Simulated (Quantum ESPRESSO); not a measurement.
Troubleshooting Quantum ESPRESSO: a failed run on MgSiN₂ (Pna2_1, 16 atoms in the cell). The aim is a self-consistent single point with DFT, PBE, plane waves, GBRV 1.5 ultrasoft (PBE) pseudopotentials.

Cell that was meant: a = 5.2936 Å, b = 6.4908 Å, c = 5.0075 Å, α = 90.00°, β = 90.00°, γ = 90.00°.

Part of the input:

```fortran
ATOMIC_SPECIES
Mg    24.3050  mg_pbe_v1.4.uspp.F.UPF
Si    28.0850  si_pbe_v1.uspp.F.UPF
N     14.0070  N.pbe.UPF
CELL_PARAMETERS {angstrom}
   5.29358900     0.00000000     0.00000000
   0.00000000     6.49079100     0.00000000
```

Output (repeated stretches shortened):

```
 %%%%%%%%%%%%%%%%%%%%%%%%%%%%%%%%%%%%%%%%%%%%%%%%%%%%%%%%%%%%%%%%%%%%%%%%%%%%%%
     Error in routine readpp (1):
     file ./N.pbe.UPF not found
 %%%%%%%%%%%%%%%%%%%%%%%%%%%%%%%%%%%%%%%%%%%%%%%%%%%%%%%%%%%%%%%%%%%%%%%%%%%%%%

     stopping ...
```

Q: From the messages shown, name the fault and mend the input.

A: The fault is a potential or basis that cannot be found. The input names a file or set that is not where the program looks, or that does not exist under that name. To fix it, correct the name or place the file. The program stopped before any SCF iteration.

The sound input it was made from differs as follows (other fixes are possible):
```diff
-N     14.0070  N.pbe.UPF
+N     14.0070  n_pbe_v1.2.uspp.F.UPF
```

With that input, the run converged in 14 iterations: free energy E − TS -9553.6273 eV; top of the valence band (on the code's own zero) 7.51 eV; gap on the k-point mesh 4.24 eV; pressure 1.91 GPa; largest force (vector length) 0.092 eV/Å (DFT, PBE, plane waves, GBRV 1.5 ultrasoft (PBE) pseudopotentials).

On the sound input: the starting cell comes from a database of computed structures (which also holds hypothetical and non-ambient phases and stackings), without a prior relaxation at this level. Its lattice was rescaled by a random factor within 2.5 % of one.
